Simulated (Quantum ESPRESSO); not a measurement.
## Variants of one calculation on CsPbCl₃ (Amm2, 10 atoms in the cell)

```
CsPbCl3
1.0
    5.75528     0.00000     0.00000
    0.00000     5.56907     5.56861
    0.00000    -5.56907     5.56861
Cs Pb Cl
2 2 6
Direct
  0.50000   0.50744   0.50744
  0.50000   0.00571   0.00571
  0.00000   0.50708   0.00732
  0.00000   0.00732   0.50708
  0.00000   0.19797   0.81639
  0.00000   0.81639   0.19797
  0.50000   0.00698   0.50784
  0.50000   0.50784   0.00698
  0.00000   0.69872   0.69872
  0.00000   0.31657   0.31657
```

Base run A: PBEsol, PseudoDojo standard norm-conserving (PBESOL) pseudopotentials (Quantum ESPRESSO 7.5), self-consistent single point.

Its settings: ecutwfc = 65 Ry; occupations = fixed; potentials = {Cs: Cs.upf, Pb: Pb.upf, Cl: Cl.upf}; K_POINTS = automatic 3 2 2 0 0 0; nbnd = 48; conv_thr = 1e-09 Ry; mixing_beta = 0.4.

The starting cell comes from a database of computed structures (which also holds hypothetical and non-ambient phases and stackings), without a prior relaxation at this level. Spin-orbit coupling is off, which leaves the gap of a lead halide too wide. The band edges of this perovskite lie at or near k = (1/2, 0, 0) of this cell (the folded R point of the cubic one), which none of the meshes here contains. The gaps on the mesh are therefore larger than the functional's true gap, and their change from run A to E is an effect of sampling.

ΔF is the free energy per atom less that of run A. A dash stands where there is no value to compare (another energy zero or no entropy term, no result, no spin, no clean gap, or a mesh too coarse for one). Absolute energies have different zeros for different potentials, functionals, Hubbard and dispersion terms and are not compared across them.

Run A gave: pressure (GPa) -0.87; largest force (eV/Å) 0.014; gap on the mesh (eV) 2.810; k-points 6.

Runs:
- B: ecutrho: default → 130 Ry
- C: vdw_corr: default → grimme-d3; dftd3_version: default → 4; dftd3_threebody: default → false [PBEsol-D3(BJ)]
- D: ecutwfc: 65 Ry → 39 Ry
- E: K_POINTS: automatic 3 2 2 0 0 0 → automatic 3 2 2 1 1 1
- F: conv_thr: 1e-09 Ry → 7.3e-07 Ry
- G: use_all_frac: default → true
- H: input_dft: default → vdw-df-ob86; potentials: PseudoDojo standard norm-conserving (PBE) [optB86b-vdW]

Q: What does run C change against A?

A: The pressure goes from -0.87 to -1.71 GPa, the largest force moves little (0.014 to 0.017 eV/Å) and the gap on the mesh stays at 2.810 eV.

Q: What does run H change against A?

A: The pressure goes from -0.87 to -0.50 GPa, the largest force goes from 0.014 to 0.033 eV/Å and the gap on the mesh goes from 2.810 to 2.911 eV.

Q: What does run D change against A?

A: The free energy rises by 107 meV/atom, the pressure goes from -0.87 to -4.64 GPa, the largest force hardly changes (0.014 to 0.012 eV/Å) and the gap on the mesh moves little (2.810 to 2.802 eV).

| run | ΔF (meV/atom) | pressure (GPa) | largest force (eV/Å) | gap on the mesh (eV) | k-points |
|---|---|---|---|---|---|
| A | 0.00 | -0.87 | 0.014 | 2.810 | 6 |
| B | -0.08 | -0.86 | 0.014 | 2.810 | 6 |
| C | – | -1.71 | 0.017 | 2.810 | 6 |
| D | 106.8 | -4.64 | 0.012 | 2.802 | 6 |
| E | 9.4 | -0.74 | 0.005 | 2.880 | 4 |
| F | 0.00 | -0.87 | 0.014 | 2.810 | 6 |
| G | 0.00 | -0.87 | 0.014 | 2.810 | 6 |
| H | – | -0.50 | 0.033 | 2.911 | 6 |
